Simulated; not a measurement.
The structure below was relaxed with PBE (plane waves to 420 eV, PAW, no SOC), earlier PAW set.

Space group Fd-3m, origin choice 1 (No. 227); a = b = c = 4.897 Å, α = β = γ = 90.00°

```json
[
 {"atom": "Be", "site": "8b", "symmetry": "-43m", "x": "0.5000", "y": "0.5000", "z": "0.5000"}
]
```

Write out a cell with all atoms.


```cif
data_Be8
_chemical_formula_sum 'Be8'
_space_group_name_H-M_alt 'P 1'
_space_group_IT_number 1
_cell_length_a 4.89747
_cell_length_b 4.89747
_cell_length_c 4.89747
_cell_angle_alpha 90.000
_cell_angle_beta 90.000
_cell_angle_gamma 90.000
loop_
_space_group_symop_operation_xyz
  'x, y, z'
loop_
_atom_site_label
_atom_site_type_symbol
_atom_site_fract_x
_atom_site_fract_y
_atom_site_fract_z
_atom_site_occupancy
Be1 Be 0.00000 0.00000 0.50000 1
Be2 Be 0.25000 0.75000 0.25000 1
Be3 Be 0.00000 0.50000 0.00000 1
Be4 Be 0.25000 0.25000 0.75000 1
Be5 Be 0.50000 0.00000 0.00000 1
Be6 Be 0.75000 0.75000 0.75000 1
Be7 Be 0.50000 0.50000 0.50000 1
Be8 Be 0.75000 0.25000 0.25000 1
```
This is the conventional cell.

Stability against distortions was not tested. The cell was made from C by this change: C → Be; the result is a hypothetical phase, not in the database extracts checked.

The program is a first-principles code.
